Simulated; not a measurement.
Time series of an NVE run of Al (fcc), cell Al32, begun in the crystal structure, held near 2 GPa [in the run: it stayed crystalline; density 2.81 g/cm³, volume -4 % from the start crystal's]. Level of theory: r2SCAN (plane waves, PAW). Free energies are counted from the first row's. On the run's last frame a denser k-mesh moved the forces by 0.083 eV/Å rms, the static pressure by -0.46 GPa and the free energy by -58 meV/atom, which is about how far such values are converged.

| t (fs) | F − F0 (eV) | E_kin (eV) | P (GPa) |
|---|---|---|---|
| 0.0 | 0.000 | 1.332 | 2.08 |
| 56.0 | 0.181 | 1.151 | 2.23 |
| 112.0 | 0.099 | 1.234 | 2.12 |
| 168.0 | 0.014 | 1.317 | 2.09 |
| 224.0 | 0.252 | 1.081 | 2.29 |
| 280.0 | -0.067 | 1.399 | 1.98 |
| 336.0 | -0.095 | 1.426 | 1.95 |
| 392.0 | 0.215 | 1.118 | 2.26 |
| 448.0 | 0.073 | 1.259 | 2.12 |
| 504.0 | 0.225 | 1.107 | 2.24 |
| 560.0 | 0.271 | 1.062 | 2.34 |
| 616.0 | 0.319 | 1.014 | 2.30 |
| 672.0 | 0.084 | 1.248 | 2.12 |
| 728.0 | 0.235 | 1.098 | 2.21 |
| 784.0 | 0.201 | 1.131 | 2.21 |
| 840.0 | -0.005 | 1.337 | 2.04 |
| 896.0 | 0.142 | 1.190 | 2.19 |
| 952.0 | 0.127 | 1.205 | 2.19 |
| 1008.0 | 0.243 | 1.089 | 2.23 |
| 1064.0 | 0.102 | 1.230 | 2.17 |
| 1120.0 | 0.078 | 1.254 | 2.09 |
| 1176.0 | 0.095 | 1.237 | 2.10 |
| 1232.0 | 0.119 | 1.213 | 2.18 |
| 1288.0 | 0.131 | 1.202 | 2.15 |
| 1344.0 | 0.075 | 1.257 | 2.13 |
| 1400.0 | 0.379 | 0.953 | 2.41 |
| 1456.0 | 0.192 | 1.140 | 2.21 |
| 1512.0 | 0.108 | 1.224 | 2.10 |
| 1568.0 | 0.137 | 1.196 | 2.17 |
| 1624.0 | 0.129 | 1.203 | 2.12 |
| 1680.0 | 0.071 | 1.261 | 2.12 |
| 1736.0 | 0.229 | 1.104 | 2.25 |
| 1792.0 | 0.324 | 1.009 | 2.36 |
| 1848.0 | -0.052 | 1.384 | 2.00 |
| 1904.0 | 0.108 | 1.223 | 2.17 |
| 1960.0 | 0.099 | 1.233 | 2.14 |
| 2016.0 | 0.077 | 1.255 | 2.06 |
| 2072.0 | -0.160 | 1.491 | 1.92 |
| 2128.0 | 0.108 | 1.223 | 2.17 |
| 2184.0 | -0.091 | 1.423 | 1.98 |
| 2240.0 | 0.358 | 0.975 | 2.38 |
| 2296.0 | 0.174 | 1.158 | 2.27 |
| 2352.0 | 0.028 | 1.304 | 2.04 |
| 2408.0 | -0.007 | 1.339 | 2.04 |
| 2464.0 | 0.229 | 1.103 | 2.24 |
| 2520.0 | 0.095 | 1.236 | 2.13 |
| 2576.0 | 0.013 | 1.319 | 2.04 |
| 2632.0 | 0.180 | 1.152 | 2.19 |
| 2688.0 | 0.113 | 1.219 | 2.20 |
| 2744.0 | 0.200 | 1.132 | 2.19 |
| 2800.0 | 0.217 | 1.116 | 2.26 |
| 2856.0 | 0.200 | 1.132 | 2.21 |
| 2912.0 | -0.080 | 1.411 | 2.00 |
| 2968.0 | 0.189 | 1.143 | 2.24 |
| 3024.0 | 0.150 | 1.182 | 2.20 |

**Question.** Estimate the mean temperature and pressure of the run and judge its energy conservation.

**Answer.** With 3N − 3 = 93 degrees of freedom, T = 2⟨E_kin⟩/((3N − 3)k_B) = 299 ± 1 K over all steps; mean pressure 2.17 GPa; F + E_kin drifts by 0.00 meV/atom per ps, negligible against the thermal energy 3k_BT/2 = 39 meV/atom.
